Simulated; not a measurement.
**Element substitutions in ZnO**

The reference is ZnO in the wurtzite structure (space group P6_3mc, No. 186).

```
CELL_PARAMETERS angstrom
      3.22975     0.00000     0.00000
     -1.61488     2.79705     0.00000
      0.00000     0.00000     5.21478
ATOMIC_POSITIONS crystal
  Zn 0.66667 0.33333 0.00204
  Zn 0.33333 0.66667 0.50204
  O  0.66667 0.33333 0.62316
  O  0.33333 0.66667 0.12316
```

Each row replaces one element on all its sites; cell and atoms are relaxed.

Computed with PBEsol, no spin-orbit coupling.

| case | band gap | density |
|---|---|---|
| base | 0.70 eV | 5.74 g/cm³ |
| Zn → Si | zero | 2.55 g/cm³ |
| Zn → Cr | zero | 6.26 g/cm³ |
| Zn → Zr | zero | 6.14 g/cm³ |
| Zn → Ti | 0.23 eV | 4.62 g/cm³ |

The four substituted crystals are hypothetical phases: each was relaxed in the symmetry of its start and not tested for stability. SiO did not stay wurtzite: it came apart into layers stacked along c (a = 2.65 Å, c = 9.45 Å), hence its low density. Starting moments died away in a run here; a magnetic solution may still exist. No Hubbard U is applied, and the spin state is the run's own (CrO without spin polarisation); the real compound may be an antiferromagnetic insulator. No spin polarisation for ZrO and TiO. Whether a small gap is open or closed can change with the level of theory.
